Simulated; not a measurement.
# Ag (P6_3/mmc): band-structure transport figures

Here is the system:

```
CELL_PARAMETERS angstrom
      2.87430     0.00000     0.00000
     -1.43715     2.48921     0.00000
      0.00000     0.00000     9.33051
ATOMIC_POSITIONS crystal
  Ag 0.00000 0.00000 0.00000
  Ag 0.00000 0.00000 0.50000
  Ag 0.33333 0.66667 0.25000
  Ag 0.66667 0.33333 0.75000
```

These are PBEsol, rigid bands (plane waves, PAW, scalar-relativistic) values and carry that method's errors. Cell: cell and atoms relaxed with PBEsol.

```json
{
  "density of states at the Fermi level": "1.08 states/(eV·cell), both spins",
  "bare Sommerfeld coefficient": "0.64 mJ/(mol of atoms·K²)",
  "drude_plasma_energy": "9.0 eV",
  "root-mean-square Fermi velocity": "1.4e6 m/s",
  "resistivity times τ": "6.2 (x), 6.2 (y), 6.0 (z) ×10⁻²² Ω·m·s"
}
```

A metal at this level (no band gap); rigid bands, thermally averaged at 300 K, both spins. Spin-orbit coupling is left out. τ is one relaxation time for all states.

Ag (P6_3/mmc) is not the form stable at room temperature and pressure; it is a metastable, high-pressure, high- or low-temperature or hypothetical form.
